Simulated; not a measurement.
For α-quartz-type GeO2 (metastable phase), PBE-D3(BJ) (PAW) gives:

- lattice constant a: 4.993 Å
- lattice parameter c: 5.720 Å

**Question.** What does r²SCAN (PAW) give for the same quantities?

**Answer.** 
- lattice constant a: 4.988 Å (drops by 0.1 %)
- lattice parameter c: 5.675 Å (drops by 0.8 %)

For comparison: lattice constant a 4.987 Å (measured, temperature not stated, no zero-point or thermal correction; as tabulated in Saito and Ono (2011), arXiv:1008.4998); lattice parameter c 5.652 Å (measured, temperature not stated, no zero-point or thermal correction; as tabulated in Saito and Ono (2011), arXiv:1008.4998).

Changes are worked out from the printed values.

Unless a cell is named, each level is at its own relaxed cell (PBE-D3(BJ) 13.72, r²SCAN 13.59 Å³/atom).

The program's density-functional and Hartree–Fock values are scalar-relativistic unless marked +SOC, with PAW data made under PBE.
